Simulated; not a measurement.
Start from KNbO3 in the cubic perovskite structure (space group Pm-3m, No. 221; a = 3.996 Å). Axes: x, y, z lie along the cube axes.

Calculations: r2SCAN, PAW, 500 eV (no spin-orbit coupling).

For the base:

```
Property    Result
--------  --------
Pressure  0.01 GPa
```

The change: strain tensor (xx, yy, zz, yz, xz, xy) = (+1.65, +2.56, +2.11, −0.64, −2.00, −0.44) %, atoms relaxed at fixed cell.

Estimate the effect on the pressure.

The pressure (mean of the normal stresses, compression positive) falls by 10.534 GPa, from 0.01 GPa to -10.53 GPa.

No phonon test of stability was made. Many cubic perovskites are stable only at high temperature; tilts and polar distortions were not tested. This is not the structure that KNbO3 has at room temperature and ambient pressure.
